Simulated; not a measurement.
# CdTe: finite-temperature simulation (300 K)

System: CdTe (zinc blende), cell Cd32Te32, with the crystal as the starting point [in the run: it stayed crystalline; mean temperature 301 K (target 300 K); density 5.42 g/cm³, volume +8 % from the start crystal's, whose lattice constant of 6.48 Å wasn't relaxed with PBE, so that this isn't thermal expansion alone].

These are PBE, large-core Te (plane waves, PAW) values and carry that method's errors.

```
Item                                                               Result
-----------------  ------------------------------------------------------
number of atoms                                                        64
time step                                   4.0 fs; target pressure 0 GPa
sampled time       3.5 ps (NVE); in preparation the cell's shape was held
plane-wave cutoff                                                  420 eV
k-points                                                           Γ only
Fermi-Dirac width                                                0.026 eV
spin                                not polarised; no spin-orbit coupling
```

```json
{
 "mean_temperature": "301 ± 1 K",
 "mean_pressure": "-0.11 ± 0.01 GPa",
 "volume_per_atom": "36.8 Å³",
 "density": "5.42 g/cm³",
 "first peak of g(Cd-Cd)": "4.73 Å, height 6.0",
 "first peak of g(Cd-Te)": "2.87 Å, height 11.8",
 "first minimum of g(Cd-Te)": "near 4.1 Å (within a stretch where g is nil)",
 "first peak of g(Te-Te)": "4.71 Å, height 7.8",
 "coordination of Cd (bonds up to Cd-Te 4.14 Å)": "4.00 (4-fold 100 %)",
 "coordination of Te (bonds up to Cd-Te 4.14 Å)": "4.00 (4-fold 100 %)",
 "Te-Cd-Te angle": "mean 109°, spread 6°, most frequent near 110°",
 "Cd-Te-Cd angle": "mean 109°, spread 6°, most frequent near 110°",
 "state": "no diffusion is seen within 3.5 ps, and the crystal keeps its order",
 "mean vibrational (phonon) frequency": "2.7 THz",
 "list of vibrational (phonon) peaks (above a quarter of the tallest; of peaks within two resolution widths the taller alone)": "1.1, 3.7 THz (resolution 0.6 THz)",
 "Kohn-Sham gap at the supercell's Γ point, along the run": "mean 0.50 eV, spread 0.01, from 0.47 to 0.53 eV"
}
```

Preparation at the same level, by Langevin dynamics: warm 0.16 ps from 600 K to 300 K; settle 0.87 ps at 300 K, volume free; hold 0.24 ps at 300 K. A crystal that survives a few picoseconds in a small periodic cell needn't be the stable phase at this temperature. On the run's last frame a denser k-mesh moved the forces by 0.010 eV/Å rms, the static pressure by -0.15 GPa and the free energy by -32 meV/atom, which is about how far such values are converged. Warnings of the run: datasets by core, stress scf threshold loose, symmetry auto disabled.

The run lasts picoseconds, in a cell of about a nanometre.
